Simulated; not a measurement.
The parent structure is Ca$_{2}$FeH$_{6}$ (space group Fm-3m, No. 225; a = 6.929 Å; non-magnetic; a cell from a computed database, its experimental status unchecked). Axes: x, y, z lie along the cube axes.

Method: PBEsol, PAW, cutoff 420 eV, no SOC.

Strains are applied to the cell and any free atomic positions relax; under biaxial strain the out-of-plane vector relaxes too.

One change was made to it. Results:

| quantity | base | after |
|---|---|---|
| pressure (mean of the normal stresses, compression positive) | -0.1 kbar | 2.6 kbar |
| band gap | 1.36 eV | 1.36 eV |
| smallest direct gap | 1.37 eV | 1.37 eV |

Question: Which of these changes matches the shifts?
(A) biaxial strain −3.38 %, plane normal [110], relaxed out of plane
(B) uniaxial strain ε_yy = +0.86 %
(C) uniaxial strain ε_xx = −0.45 %
(D) uniaxial strain ε_xx = +3.37 %

Answer: C, uniaxial strain ε_xx = −0.45 %. For comparison, the pressure in the other runs: biaxial strain −3.38 %, plane normal [110], relaxed out of plane gives 34.6 kbar; uniaxial strain ε_xx = +3.37 % gives -19.9 kbar; uniaxial strain ε_yy = +0.86 % gives -5.6 kbar.

Whether these cells are dynamically stable was not tested. Starting moments died away, wholly or in part, for the base; another magnetic solution may exist. All final runs are without spin polarisation.
